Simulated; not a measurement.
# A computed series for Ag: point defects

Consider a 12-atom supercell of Ag in the fcc (Cu type) structure (space group Fm-3m, No. 225) at its relaxed geometry.

```
CELL_PARAMETERS angstrom
      0.00000     4.14857     4.14857
      4.14857    -4.14857     4.14857
      4.14857     4.14857     0.00000
ATOMIC_POSITIONS crystal
  Ag 0.00000 0.00000 0.00000
  Ag 0.00000 0.00000 0.50000
  Ag 0.16667 0.33333 0.16667
  Ag 0.16667 0.33333 0.66667
  Ag 0.33333 0.66667 0.33333
  Ag 0.33333 0.66667 0.83333
  Ag 0.50000 0.00000 0.00000
  Ag 0.50000 0.00000 0.50000
  Ag 0.66667 0.33333 0.16667
  Ag 0.66667 0.33333 0.66667
  Ag 0.83333 0.66667 0.33333
  Ag 0.83333 0.66667 0.83333
```

One neutral defect a cell, atoms relaxed at fixed cell.

Level of theory: PBE (PAW; 420 eV plane waves; no spin-orbit coupling).

| change | largest displacement of a host atom from its site in the perfect cell | pressure |
|---|---|---|
| perfect supercell | – | 0.0 GPa |
| Li interstitial (started 1.80 Å from the nearest host atom) | 0.52 Å | 8.3 GPa |
| Ag vacancy | 0.03 Å | -1.9 GPa |
| Au on a Ag site | 0.02 Å | 0.0 GPa |
| H interstitial (started 2.07 Å from the nearest host atom) | 0.03 Å | 1.2 GPa |

The cell is small, so the values are those of an ordered compound at a high defect concentration; dilute-limit values will differ. All final runs are without spin polarisation.
